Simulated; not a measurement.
Take ZrS$_{2}$ in the CdI2 type structure (space group P-3m1, No. 164; a = 3.6348 Å, c = 5.7196 Å; layered, stacked along the Cartesian z axis) as the base.

Structures relaxed with the program, PBE-D3(BJ), PAW, cutoff 420 eV, spin-orbit coupling left out.

Base:

Simulated powder pattern, Cu Kα1, λ = 1.54056 Å (kinematic, ideal powder, no thermal factors, no anomalous dispersion; the 8 strongest lines at most, above 2 %, up to 2θ = 90°):

```json
[
 {"2θ (°)": "15.48", "I/Imax (%)": "69", "hkl": "(001)"},
 {"2θ (°)": "28.33", "I/Imax (%)": "20", "hkl": "(100)"},
 {"2θ (°)": "32.44", "I/Imax (%)": "100", "hkl": "(011)"},
 {"2θ (°)": "42.68", "I/Imax (%)": "59", "hkl": "(102)"},
 {"2θ (°)": "50.15", "I/Imax (%)": "29", "hkl": "(110)"},
 {"2θ (°)": "52.81", "I/Imax (%)": "17", "hkl": "(111)"},
 {"2θ (°)": "56.37", "I/Imax (%)": "18", "hkl": "(103)"},
 {"2θ (°)": "61.01", "I/Imax (%)": "15", "hkl": "(201)"}
]
```

After one change:

Simulated powder pattern, Cu Kα1, λ = 1.54056 Å (kinematic, ideal powder, no thermal factors, no anomalous dispersion; the 8 strongest lines at most, above 2 %, up to 2θ = 90°):

```
2θ (°)  I/Imax (%)
------  ----------
16.35           53
28.97           20
33.44          100
44.51           54
51.34           27
54.25           14
62.67           15
70.26           13
```

Task: What was done to the base?
A) pressure 7.5 GPa
B) pressure −1 GPa
C) pressure 1.5 GPa
D) pressure 5 GPa

Result: D, pressure 5 GPa. Its volume per atom is 19.78 Å³ against 21.81 Å³, and its space group is P-3m1 (No. 164).

A case with no gap was solved on a k-mesh chosen for an insulator, which is coarse for it. Load acts through the strain it causes; cell and atoms are relaxed under it. Stability against distortions was not tested. Competing high-pressure phases were not computed. All final runs are without spin polarisation.
